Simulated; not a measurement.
# Defect calculation: Ti vacancy + Si vacancy (V_Ti+V_Si) in TiSi2 (Fddd)

These are PBE, PAW (plane waves to 420 eV) values and carry that method's errors. Set-up: 48-site cell; 4×5×4 shifted k-points; start: the Ti site; Si 2.56 Å away; no Hubbard U; energies good to tenths of an eV; the vacancy pair has no point symmetry, so none constrained the relaxation; relaxed from one start, so a lower configuration may exist; flagged in the runs: a host that isn't quite at rest in this cell.

Neighbours after relaxation, in Å: of the emptied Ti site: Si 2.41, Si 2.42, Si 2.48, then more Si from 2.75 on; of the emptied Si site: Ti 2.55, Si 2.56, Si 2.57, Si 2.60, Si 2.66, Si 2.76, Ti 2.77, Ti 2.78 (the shell may go on).

Formation energies E_f are those of the neutral cell. Chemical conditions: Si-rich (Δμ(Si) = 0.00 eV, Δμ(Ti) = -1.68 eV; only phases computed here count, gases as isolated molecules at 0 K); Ti-rich (Δμ(Si) = -0.13 eV, Δμ(Ti) = -1.42 eV, bounded by TiSi (Pnma); only phases computed here count, gases as isolated molecules at 0 K). Reference phases: Si: silicon, Ti: hcp Ti.

| charge | moment (μB) | largest move off a lattice site (Å) | E_f, Si-rich (eV) | E_f, Ti-rich (eV) |
|---|---|---|---|---|
| 0 | not spin-polarised | 0.15 | 4.18 | 4.31 |

Flagged in the runs: a host that isn't quite at rest in this cell.

All states together cost about 50 core-minutes (a rough figure).
